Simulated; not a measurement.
Worked example: relaxation of the atoms of Al3Sc (L1₂ structure, Pm-3m, 4 atoms in the cell; the displaced start has only P4mm symmetry).

Computed with PBE (plane waves, PAW).

The change in words: one atom moved by 0.15 angstrom; relax: default → atoms; relax.f_tol: default → 0.03 eV/Å. Reference geometry:
```xyz
4
Lattice="4.0877 0.0000 0.0000 0.0000 4.0877 0.0000 0.0000 0.0000 4.0877" Properties=species:S:1:pos:R:3 pbc="T T T"
Sc     0.0000     0.0000     0.0000
Al     0.0000     2.0438     2.0438
Al     2.0438     0.0000     2.0438
Al     2.0438     2.0438     0.0000
```

Reference input (self-consistent single point, DFT, PBE, plane waves, default PAW files): basis.ecutwfc = 420 eV; kpoints.mp_grid.grid = 8 8 8; hamiltonian.xc = pbe; hamiltonian.pseudopotentials = {kind: paw} (the program's default PAW files); scf.occupations.method = fermi_dirac; scf.occupations.width = 0.1 eV. This run's input differs from it in these lines:

```diff
@@ -7,3 +7,3 @@
   atoms:
-    - { symbol: Sc, position_ang: [0.000000, 0.000000, 0.000000] }
+    - { symbol: Sc, position_ang: [0.000000, 0.000000, 0.149998] }
     - { symbol: Al, position_ang: [0.000000, 2.043850, 2.043850] }
@@ -20,2 +20,4 @@
   occupations: { method: fermi_dirac, width: 0.1 }
+relax:
+  f_tol: 0.03
 output:
```

Output (repeated stretches shortened):

```
   [... SCF lines of the steps left out ...]
relax step   1: F+E_penalty+E_count = -3750.04379818 eV  Δ(F+E_penalty+E_count) = +0.000e0 eV  max|allowed force component| = 1.458e0 eV/Å  Δτ_max = 0.0000 Å  (6 SCF iters, dr2 threshold 2.25e-5 eV, accepted)
relax step   2: F+E_penalty+E_count = -3750.08953543 eV  Δ(F+E_penalty+E_count) = -4.574e-2 eV  max|allowed force component| = 1.107e0 eV/Å  Δτ_max = 0.1956 Å  (5 SCF iters, dr2 threshold 1.00e-4 eV, accepted)
relax step   3: F+E_penalty+E_count = -3750.15302085 eV  Δ(F+E_penalty+E_count) = -6.349e-2 eV  max|allowed force component| = 7.554e-3 eV/Å  Δτ_max = 0.0827 Å  (4 SCF iters, dr2 threshold 7.65e-5 eV, accepted)
relax step   4: F+E_penalty+E_count = -3750.15302168 eV  Δ(F+E_penalty+E_count) = -8.278e-7 eV  max|allowed force component| = 7.836e-3 eV/Å  Δτ_max = 0.0000 Å  (3 SCF iters, accepted)
the relaxation is at rest under the 8 symmetry operations that the run kept from its start: a minimum is not shown …
Stability not checked: this state was not tested for a lower state beside it, because too few of the mixer's solves of this state at the end of the SCF gave a …
Free energy (F): -3750.153022 eV
Internal energy: -3750.108958 eV  (E = F + TS)
E sigma→0 (E₀):  -3750.130990 eV
Entropy (-TS):   -0.044064 eV (-11.016 meV/atom)
Fermi energy:    9.269073 eV
--- Forces (eV/Å), atoms counted from 1 ---
  atom   1  Sc     0.00000000     0.00000000     0.00218547
   [... lines left out ...]
  F+E_penalty+E_count = -3750.15302168 eV   max|allowed force component| = 7.836e-3 eV/Å
  atoms:
    - { symbol: Sc, position: [-4.417054389664197e-35, 0.0, 0.009064057807292112] }
    - { symbol: Al, position: [2.944702926442798e-36, 0.5, 0.5090750185416856] }
    - { symbol: Al, position: [0.5, 0.0, 0.5090750185416856] }
    - { symbol: Al, position: [0.5, 0.5, 0.009480868046929892] }
```

The run converged.  The full log also holds: “iter 5 did not close the SCF: its close was put off for the readings that it lacked (scf_convergence_deferred on its scf_iter line)”.

Summary of the result:
Free energy E − TS (on the zero of these files): -3750.1530 eV
Fermi level (on the code's own zero): 9.27 eV
Pressure: 1.25 GPa
Largest force (vector length): 0.008 eV/Å
Relaxation steps: 4

The starting cell has typed, rounded lattice constants, without a prior relaxation at this level. Its lattice was rescaled by up to half a per cent. For this run, on top of that: one atom moved by 0.15 angstrom. The relaxation keeps the symmetry of its start, so its end need not be a minimum. The program's pressure includes its estimate of the finite-basis (Pulay) stress.

Keys are those of the program.
